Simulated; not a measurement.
## Response to strain in Au

The reference is Au in the fcc (Cu type) structure (space group Fm-3m, No. 225; a = 4.158 Å; relaxed with 0.1 eV smearing). Axes: x, y, z lie along the cube axes.

Strains are applied to the cell and any free atomic positions relax; under biaxial strain the out-of-plane vector relaxes too; under stress the whole cell relaxes.

Levels (PAW): PBE (420 eV, spin-orbit coupling left out); r2SCAN (500 eV, spin-orbit coupling left out).

The base cell above is that of PBE; each level relaxes its own structures.

Notes on the quantities. energy relative to the base: free energy F.

| case | energy relative to the base, PBE | energy relative to the base, r2SCAN |
|---|---|---|
| biaxial strain −3.74 %, plane normal [001], relaxed out of plane | +14 meV/atom | +13 meV/atom |
| biaxial strain −1.16 %, plane normal [001], relaxed out of plane | +0.8 meV/atom | +0.8 meV/atom |
| biaxial strain −0.93 %, plane normal [001], relaxed out of plane | +0.5 meV/atom | +0.5 meV/atom |
| isotropic strain +5.51 % | +163 meV/atom | +176 meV/atom |
| uniaxial strain ε_yy = +0.91 % | +0.7 meV/atom | +0.7 meV/atom |
| uniaxial strain ε_yy = +2.13 % | +3.6 meV/atom | +3.9 meV/atom |
| uniaxial strain ε_zz = −1.00 % | +0.9 meV/atom | +0.9 meV/atom |
| uniaxial stress, 1 GPa compression along z | +3.5 meV/atom | +3.6 meV/atom |
| strain tensor (xx, yy, zz, yz, xz, xy) = (−1.44, −0.47, +0.59, +0.46, −0.51, +0.21) % | +1.9 meV/atom | +1.9 meV/atom |
| strain tensor (xx, yy, zz, yz, xz, xy) = (+0.59, −2.35, +1.10, +0.43, −1.07, +0.74) % | +2.0 meV/atom | +1.9 meV/atom |
| uniaxial stress, 5 GPa tension along x | +23 meV/atom | +22 meV/atom |

The two levels differ by at most about 12 meV/atom. Near ties aside, they put the cases in the same order.

Beyond what the load breaks, stability against distortions was not tested.
